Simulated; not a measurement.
Terminations of the (111) surface of fcc Ag, measured from the surface 'clean 1x1'. Atoms come from or go to: Ag: fcc Ag, Bi: rhombohedral Bi, Cr: bcc Cr, antiferromagnetic, Cu: fcc Cu, Hf: hcp Hf, In: tetragonal indium, Mn: fcc-type Mn, layered antiferromagnet, Mo: bcc Mo, Os: hcp Os, Ta: bcc Ta. ΔE is the energy of forming the row's surface from that one (negative: more stable at these reservoirs); the vacuum level's shift is aligned on the shared bottom. No zero-point or thermal terms. These are constructed structures in small cells; real faces may alloy, dewet or reconstruct in larger ones, and not all known structures of the face are among them. Slabs of about 12 Å, Fermi-Dirac smearing of 0.1 eV. Bottom of the slabs: a bare face, its two planes held. Relaxed from the named starts with such symmetry as they have, on meshes of like density; energies extrapolated to zero smearing; spin only where a row says so; no spin-orbit coupling, no U. Brackets mark spin-polarised runs, whose order is one that fits the cell. A dash marks a value that is undefined for that row (no clear gap, or no work function of a gapped slab) or was not read reliably on its mesh.

Calculation: PBE (plane waves to 420 eV, PAW).

```
surface                                                                 atoms added per 1x1  ΔE per 1x1 (eV)  shift of the vacuum level (eV)  work function (eV)
---------------------------------------------------------------------  --------------------  ---------------  ------------------------------  ------------------
a pseudomorphic layer of Os in the other hollow                                       +1 Os             2.40                            1.32                5.75
a pseudomorphic layer of Cu in the other hollow                                       +1 Cu             0.54                           -0.05                4.35
a pseudomorphic layer of Mn in the other hollow [spin, 4.1 μB a cell]                 +1 Mn             1.03                           -0.36                4.05
a layer of Mo in place of the third plane                                      -1 Ag, +1 Mo             1.21                           -0.22                4.17
a layer of Cr in place of the second plane [spin, 4.0 μB a cell]               -1 Ag, +1 Cr             1.34                           -0.17                4.25
a pseudomorphic layer of Hf in the host's stacking                                    +1 Hf             0.83                           -0.01                4.40
a pseudomorphic layer of Ta in the host's stacking                                    +1 Ta             1.34                            0.74                5.16
a layer of Os in place of the third plane                                      -1 Ag, +1 Os       (withheld)                           -0.09                4.24
a pseudomorphic layer of In in the host's stacking                                    +1 In       (withheld)                           -0.62                3.82
one added row of Ag in 4                                                           +0.25 Ag       (withheld)                           -0.25                4.17
(√3x√3)R30°, one Ag adatom                                                        +0.333 Ag             0.19                           -0.65                3.75
(√3x√3)R30° surface alloy, Bi on one Ag site of the top plane          -0.333 Ag, +0.333 Bi       (withheld)                           -0.27                4.15
```

Problem. Some entries are withheld; supply them.

Solution. 
- a layer of Os in place of the third plane, ΔE per 1x1 (eV): 1.77
- a pseudomorphic layer of In in the host's stacking, ΔE per 1x1 (eV): 0.00
- one added row of Ag in 4, ΔE per 1x1 (eV): 0.08
- (√3x√3)R30° surface alloy, Bi on one Ag site of the top plane, ΔE per 1x1 (eV): -0.14
